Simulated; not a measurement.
Relaxed 32-atom cells of (Ga,In)As in the zinc blende type, of low symmetry and near-random order, with the end members in the same type and cell. Left out are ordered and sheared cells and those that changed their type; one cell stands for each fraction.

The numbers are results of PBE (plane waves to 420 eV, PAW), not measurements. Scalar-relativistic, without spin–orbit coupling; PBE gaps are too small against experiment.

```csv
cell,fraction of In,volume (Å³/atom)
GaAs,0,23.70
Ga3InAs4,0.2500,25.12
Ga5In3As8,0.3750,25.84
GaInAs2,0.5000,26.54
Ga3In5As8,0.6250,withheld
GaIn3As4,0.7500,28.05
InAs,1,29.65
```

Task: Fit y = y0 + (y1 − y0) x − b x (1 − x), with y0 and y1 the end rows to the rows shown by least squares, with x the second column and y the third, and predict the withheld row.

Result: The fit gives b = 0.47, with a root-mean-square miss of 0.017 on the rows shown. At x = 0.6250 it predicts 27.31; the run gives 27.29, a miss of +0.02.
